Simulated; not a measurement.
Given:

Host crystal: monoclinic HfO2, with a band gap (PBE, scalar-relativistic without spin-orbit coupling).

End structure of H on the 1x1 (100) surface of monoclinic HfO2 (cut with top plane 2 O), one in a 1x1 cell, started at the site 'hollow O-O-O over O at depth 6.8 Å':

```yaml
crystal:
  lattice:
    - [5.21201, 0.00000, 0.00000]
    - [0.00000, 5.35246, 0.00000]
    - [0.00000, 0.00000, 28.50000]
  atoms:
    - { symbol: O, position: [0.18629, 0.86339, 0.33630] }
    - { symbol: O, position: [0.31371, 0.36339, 0.33630] }
    - { symbol: Hf, position: [0.07292, 0.16028, 0.37287] }
    - { symbol: Hf, position: [0.42708, 0.66028, 0.37287] }
    - { symbol: O, position: [0.73895, 0.90072, 0.39944] }
    - { symbol: O, position: [0.76105, 0.40072, 0.39944] }
    - { symbol: O, position: [0.24321, 0.43921, 0.42373] }
    - { symbol: O, position: [0.25679, 0.93921, 0.42373] }
    - { symbol: Hf, position: [0.55357, 0.17504, 0.45058] }
    - { symbol: Hf, position: [0.94643, 0.67504, 0.45058] }
    - { symbol: O, position: [0.66702, 0.50181, 0.48738] }
    - { symbol: O, position: [0.83298, 0.00181, 0.48738] }
    - { symbol: O, position: [0.16237, 0.67013, 0.51390] }
    - { symbol: O, position: [0.32828, 0.17611, 0.51168] }
    - { symbol: Hf, position: [0.05099, 0.99557, 0.54949] }
    - { symbol: Hf, position: [0.44671, 0.49117, 0.54919] }
    - { symbol: O, position: [0.73751, 0.75108, 0.57395] }
    - { symbol: O, position: [0.75277, 0.23682, 0.57891] }
    - { symbol: O, position: [0.24173, 0.25849, 0.60217] }
    - { symbol: O, position: [0.24448, 0.75489, 0.60360] }
    - { symbol: Hf, position: [0.54491, 0.98936, 0.62447] }
    - { symbol: Hf, position: [0.92170, 0.51768, 0.62460] }
    - { symbol: O, position: [0.71245, 0.27251, 0.66930] }
    - { symbol: O, position: [0.75718, 0.76952, 0.66547] }
    - { symbol: H, position: [0.65325, 0.34109, 0.69875] }
```

Slab: 25 atoms, 9.3 Å thick at the start under the adsorbate (thin: gaps and levels are the slab's own); k 4x4x1, smearing 0.01 eV, dipole-corrected; 12 atoms held, the rest relaxed; no symmetry held; spin-polarised, no spin-orbit, no U, no dispersion correction. The starting moment vanished, which with an odd number of electrons leaves a partly filled band: the covered slab is metallic in this run. At the end it is bonded to O. In PBE it is, or lies within 0.03 eV of, the lowest of the starts that converged.

A negative adsorption energy means that the adsorbate is more stable on the surface than in its reference.

Q: How far below the top vacuum level is the computed highest filled level on the 4x4x1 k-mesh (PBE run with an electronic-structure code)?

A: 2.45 eV

Q: Predict the change of the step from the bottom to the top vacuum level, against the clean slab from PBE.

A: -1.51 eV

Q: What is the computed adsorption energy against ½ H2(g) (PBE)?

A: 1.02 eV
